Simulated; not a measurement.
The reference is ZrS2 in the CdI2 type structure (space group P-3m1, No. 164; a = 3.635 Å, c = 5.720 Å; layered, stacked along the Cartesian z axis). Axes: x lies along a and z along c of the hexagonal cell.

Levels (PAW): PBE-D3(BJ) (420 eV, spin-orbit coupling left out); r2SCAN (500 eV, without spin-orbit coupling).

Its gap is 0.66 eV with PBE-D3(BJ) and 0.96 eV with r2SCAN.

Now apply this change: uniaxial strain ε_xx = −4.52 %, all other strain components held at zero, atoms relaxed at fixed cell.

With PBE-D3(BJ) the gap becomes 0.30 eV.

Problem. If the r2SCAN correction stayed the same, what would the r2SCAN gap be, and what does the r2SCAN run give?

Solution. A rigid correction of +0.30 eV gives 0.60 eV. The r2SCAN run gives 0.59 eV, so the two effects roughly add.

Single points use the geometry relaxed with PBE-D3(BJ). Stability against distortions was not tested. The zero or small gap of ZrS2 under uniaxial strain ε_xx = −4.52 % can change with the level of theory.
